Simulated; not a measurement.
We look at the energy change from cell B to cell A (net 2 N added, other atoms rearranged, in a slab cell). Reaction: cell B + N2 (gas) → cell A. Negative: the products are lower in energy.

Cell A: a slab of HfO2 (P2₁/c) cut along (1 1 -1), 39 atoms, oblique cell of 7.33 × 6.78 Å (44.6 Å²), symmetry P1 within 0.02 Å, 10.5 Å thick under 16 Å of vacuum, in-plane vectors held at the crystal's; planes from bottom to top: O | Hf4O4 | O3 | Hf4O8 | O3 | Hf4O4 | O | N3, its two faces unlike (dipole correction applied); added, foreign or displaced atoms, above the top plane: N bound to 1 Hf at 2.56 Å; N bound to 1 Hf at 2.58 Å; N bound to 1 Hf at 2.57 Å; spin state with PBE: parallel moments, net moment 9.0 μB a cell, k-point mesh 4×4×1.
```yaml
crystal:
  lattice:
    - [7.33489, 0.00000, 0.00000]
    - [2.99960, 6.08400, 0.00000]
    - [0.00000, 0.00000, 26.12505]
  atoms:
    - { symbol: Hf, position: [0.61056, 0.17282, 0.34042] }
    - { symbol: Hf, position: [0.61200, 0.63243, 0.35971] }
    - { symbol: Hf, position: [0.16455, 0.12251, 0.36128] }
    - { symbol: Hf, position: [0.05496, 0.68408, 0.35029] }
    - { symbol: O, position: [0.46653, 0.00028, 0.38838] }
    - { symbol: O, position: [0.75863, 0.80164, 0.32293] }
    - { symbol: O, position: [0.94311, 0.44522, 0.38072] }
    - { symbol: O, position: [0.26849, 0.33679, 0.32661] }
    - { symbol: O, position: [0.62898, 0.42163, 0.30519] }
    - { symbol: O, position: [0.58495, 0.36349, 0.40112] }
    - { symbol: O, position: [0.29781, 0.77437, 0.34703] }
    - { symbol: O, position: [0.93284, 0.03803, 0.34322] }
    - { symbol: Hf, position: [0.98318, 0.46319, 0.46118] }
    - { symbol: Hf, position: [0.98888, 0.94022, 0.48866] }
    - { symbol: Hf, position: [0.53154, 0.42250, 0.47916] }
    - { symbol: Hf, position: [0.44238, 0.97950, 0.47053] }
    - { symbol: O, position: [0.84970, 0.30171, 0.50911] }
    - { symbol: O, position: [0.12374, 0.10072, 0.44071] }
    - { symbol: O, position: [0.32162, 0.74871, 0.50067] }
    - { symbol: O, position: [0.65089, 0.65332, 0.44937] }
    - { symbol: O, position: [0.02331, 0.73166, 0.42641] }
    - { symbol: O, position: [0.94809, 0.67332, 0.52270] }
    - { symbol: O, position: [0.67885, 0.06366, 0.48010] }
    - { symbol: O, position: [0.29394, 0.33973, 0.46958] }
    - { symbol: Hf, position: [0.36247, 0.76900, 0.58891] }
    - { symbol: Hf, position: [0.36236, 0.23124, 0.60989] }
    - { symbol: Hf, position: [0.91867, 0.71884, 0.59960] }
    - { symbol: Hf, position: [0.80935, 0.28005, 0.58924] }
    - { symbol: O, position: [0.21590, 0.60082, 0.62606] }
    - { symbol: O, position: [0.50783, 0.40143, 0.56168] }
    - { symbol: O, position: [0.70160, 0.06072, 0.62135] }
    - { symbol: O, position: [0.02936, 0.95742, 0.56918] }
    - { symbol: O, position: [0.39295, 0.03507, 0.54881] }
    - { symbol: O, position: [0.33840, 0.98095, 0.64424] }
    - { symbol: O, position: [0.04450, 0.36469, 0.60259] }
    - { symbol: O, position: [0.67573, 0.62743, 0.60269] }
    - { symbol: N, position: [0.41229, 0.27629, 0.70542] }
    - { symbol: N, position: [0.86268, 0.72936, 0.69741] }
    - { symbol: N, position: [0.91304, 0.21369, 0.68397] }
```

Cell B: a slab of HfO2 (P2₁/c) cut along (1 1 -1), 37 atoms, oblique cell of 7.33 × 6.78 Å (44.6 Å²), symmetry P1 within 0.02 Å, 9.9 Å thick under 16 Å of vacuum, in-plane vectors held at the crystal's; planes from bottom to top: O | Hf4O4 | O3 | Hf4O8 | O3 | Hf4O4 | O | N, its two faces unlike (dipole correction applied); added, foreign or displaced atoms, above the top plane: N bound to 1 O at 1.37 Å and also to 1 Hf; spin state with PBE: net moment 1.0 μB a cell, k-point mesh 4×4×1.
```yaml
crystal:
  lattice:
    - [7.33489, 0.00000, 0.00000]
    - [2.99960, 6.08400, 0.00000]
    - [0.00000, 0.00000, 26.12505]
  atoms:
    - { symbol: Hf, position: [0.61292, 0.17593, 0.34138] }
    - { symbol: Hf, position: [0.61397, 0.63691, 0.36074] }
    - { symbol: Hf, position: [0.16785, 0.12552, 0.36251] }
    - { symbol: Hf, position: [0.05739, 0.68732, 0.35127] }
    - { symbol: O, position: [0.46906, 0.00362, 0.38947] }
    - { symbol: O, position: [0.76135, 0.80482, 0.32378] }
    - { symbol: O, position: [0.94529, 0.44843, 0.38187] }
    - { symbol: O, position: [0.27045, 0.34046, 0.32763] }
    - { symbol: O, position: [0.63195, 0.42472, 0.30631] }
    - { symbol: O, position: [0.58459, 0.36869, 0.40196] }
    - { symbol: O, position: [0.29996, 0.77836, 0.34754] }
    - { symbol: O, position: [0.93454, 0.04157, 0.34511] }
    - { symbol: Hf, position: [0.98549, 0.46692, 0.46216] }
    - { symbol: Hf, position: [0.99146, 0.94379, 0.48946] }
    - { symbol: Hf, position: [0.53455, 0.42480, 0.47955] }
    - { symbol: Hf, position: [0.44468, 0.98311, 0.47279] }
    - { symbol: O, position: [0.85047, 0.30628, 0.50984] }
    - { symbol: O, position: [0.12675, 0.10399, 0.44206] }
    - { symbol: O, position: [0.32390, 0.74846, 0.50123] }
    - { symbol: O, position: [0.65321, 0.65699, 0.45044] }
    - { symbol: O, position: [0.02766, 0.73306, 0.42749] }
    - { symbol: O, position: [0.94874, 0.67768, 0.52387] }
    - { symbol: O, position: [0.68161, 0.06765, 0.48099] }
    - { symbol: O, position: [0.29618, 0.34185, 0.47170] }
    - { symbol: Hf, position: [0.36887, 0.76464, 0.58741] }
    - { symbol: Hf, position: [0.36243, 0.24714, 0.61190] }
    - { symbol: Hf, position: [0.91860, 0.72541, 0.60010] }
    - { symbol: Hf, position: [0.81495, 0.28227, 0.58939] }
    - { symbol: O, position: [0.21426, 0.60761, 0.62584] }
    - { symbol: O, position: [0.50928, 0.41295, 0.56306] }
    - { symbol: O, position: [0.71412, 0.06308, 0.62105] }
    - { symbol: O, position: [0.03808, 0.96174, 0.56895] }
    - { symbol: O, position: [0.40033, 0.02953, 0.55075] }
    - { symbol: O, position: [0.33684, 0.97061, 0.64964] }
    - { symbol: O, position: [0.04529, 0.36408, 0.60643] }
    - { symbol: O, position: [0.67762, 0.63282, 0.60539] }
    - { symbol: N, position: [0.36671, 0.10599, 0.68430] }
```

Reference: an isolated N2 molecule (singlet) in a box of 11 × 11 × 13 Å.

All numbers come from an electronic-structure code, plane waves with PAW, the program's default PAW set, cutoff 420 eV. The structures are at rest with PBE, within the held lattices. Neutral cells; Fermi-Dirac smearing of at most 0.05 eV in the solids, energies taken to zero width. Larger cells are relaxed on a coarser mesh till forces fall under 0.03 eV/Å, which some starts already meet. A dispersion term (D3(BJ), or D4 for r2SCAN) was computed beside these levels and is taken off wherever the name lacks it. Space groups of crystals are read within 0.01 Å. No zero-point or thermal terms. No structure search was made; lower ones may exist. Spin-orbit coupling is left out. No search over spin orders was made beyond those shown. Values are for these cell sizes.

Predict the value from PBE.

12.10 eV, for cell B + N2 (gas) → cell A.
